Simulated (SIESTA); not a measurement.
A user runs SIESTA on Pb2O (P1, 6 atoms in the cell) and asks whether the run is sound. The aim is a self-consistent single point with DFT, LDA PW92, numerical atomic orbitals TZP, PseudoDojo LDA standard norm-conserving potentials (rewritten from UPF to PSML).

Cell that was meant: a = 5.4723 Å, b = 5.4723 Å, c = 5.4723 Å, α = 90.00°, β = 90.00°, γ = 90.00°.

Part of the input:

```
XC.authors                   PW92
PAO.BasisSize                TZP
PAO.EnergyShift              0.01 Ry
MeshCutoff                   350 eV
%block kgrid.MonkhorstPack
    3   0   0  0.0
    0   3   0  0.0
```

Output, abridged:

```
reinit: Reading from file input.fdf

reinit: System Name: Pb2O
reinit: System Label: Pb2O

   [... lines left out ...]

outcell: Cell vector modules (Ang)   :    5.472350    5.472350    5.472350
outcell: Cell angles (23,13,12) (deg):     90.0000     90.0000     90.0000
outcell: Cell volume (Ang**3)        :    163.8784
new_DM -- step:     1
Initializing Density Matrix...

Attempting to read DM from file... Failed...
DM filled with atomic data:

InitMesh: MESH = 18 x 18 x 18 = 5832
InitMesh: Mesh cutoff (required, used) =    25.725    29.902 Ry

stepf: Methfessel-Paxton step function
       Using Hermite-Gauss polynomials of order  1
        iscf     Eharris(eV)        E_KS(eV)     FreeEng(eV)     dDmax    Ef(eV) dHmax(eV)
   scf:    1    -8544.886877    -8541.863597    -8541.856354  0.948904 -3.981180 10.668742
   scf:    2    -8546.908183    -8546.353022    -8546.343567  0.150224 -4.049808  1.907783
   scf:    3    -8546.730839    -8546.571987    -8546.562422  0.027331 -4.101599  1.282602
   scf:    4    -8546.802602    -8546.707867    -8546.697623  0.040257 -4.212520  0.487712
   scf:    5    -8546.719128    -8546.715219    -8546.705029  0.007248 -4.227340  0.084496
   [... 3 lines left out ...]
   scf:    9    -8546.716064    -8546.716052    -8546.705827  0.000346 -4.234139  0.001924
   scf:   10    -8546.716054    -8546.716053    -8546.705828  0.000062 -4.234162  0.000695
   scf:   11    -8546.716054    -8546.716054    -8546.705828  0.000018 -4.234158  0.000418
   scf:   12    -8546.716053    -8546.716053    -8546.705828  0.000009 -4.234151  0.000255
SCF Convergence by DM+H criterion
max |DM_out - DM_in|         :     0.0000087173
max |H_out - H_in|      (eV) :     0.0002552108
SCF cycle converged after 12 iterations

Using DM_out to compute the final energy and forces

siesta: E_KS(eV) =            -8546.7161

siesta: E_KS - E_eggbox =     -8546.7161

siesta: Atomic forces (eV/Ang):
     1   -1.865741   -2.354986   -3.616877
     2   -4.184344   -0.642634    1.504200
     3   -1.999319   -1.447081   -2.662399
     4    2.526735    2.421910   -0.495791
     5  -26.775063   34.228602  -40.220023
     6    6.641498  -45.188141   36.612732
   Tot  -25.656234  -12.982330   -8.878157
   Max   45.188141
   Res   19.721237    sqrt( Sum f_i^2 / 3N )
   Max   45.188141    constrained

   [... lines left out ...]
siesta: FreeEng =     -8546.705828
siesta: Cell volume =        163.878356 Ang**3
siesta:         106.04244110       -100.74438963  kBar
   [... lines left out ...]

              0.006

mulliken: Qtot =       68.000

Mulliken Atomic Populations:
Atom #   charge [q] valence [e]  Species
     1     0.140962   13.859038  Pb
     2     0.078098   13.921902  Pb
     3     0.124290   13.875710  Pb
     4     0.117094   13.882906  Pb
     5    -0.254969    6.254969  O
     6    -0.205474    6.205474  O
 Total    -0.000000
```

### Question
Is this run sound? If not, what is wrong?

### Answer
The run is not sound. The fault is an energy in the wrong unit. The mesh cutoff is given as 350 eV where 350 Ry was meant. SIESTA converts it correctly, to the 25.725 Ry in the log, so the real-space mesh (18 x 18 x 18) is far too coarse. To fix it, write the unit as Ry. The run converged in 12 iterations without an error; against the sound input the free energy falls by 1.17 eV/atom, the pressure goes from -3.48 to 10.60 GPa, the largest force goes from 0.747 to 59.21 eV/Å and the gap on the mesh goes from 0.232 to 0.211 eV.

An input that runs soundly differs in these lines (not the only fix; some lines may just follow from the change or write a value another way):
```diff
-MeshCutoff                   350 eV
+MeshCutoff                   350 Ry
```

With that input, the run converged in 13 iterations: free energy E − TS -8539.6771 eV; top of the valence band (on the code's own zero) -4.38 eV; gap on the k-point mesh 0.23 eV; pressure -3.48 GPa; largest force (vector length) 0.747 eV/Å (DFT, LDA PW92, numerical atomic orbitals TZP, PseudoDojo LDA standard norm-conserving potentials (rewritten from UPF to PSML)).

On the sound input: the starting cell comes from a database of computed structures (which also holds hypothetical and non-ambient phases and stackings), without a prior relaxation at this level. Its atoms were displaced at random from the sites of space group no. 224. Spin-orbit coupling is off. Values carry the incompleteness of an atom-centred basis. With a pressure of about -3 GPa the cell is away from its equilibrium volume at this level.
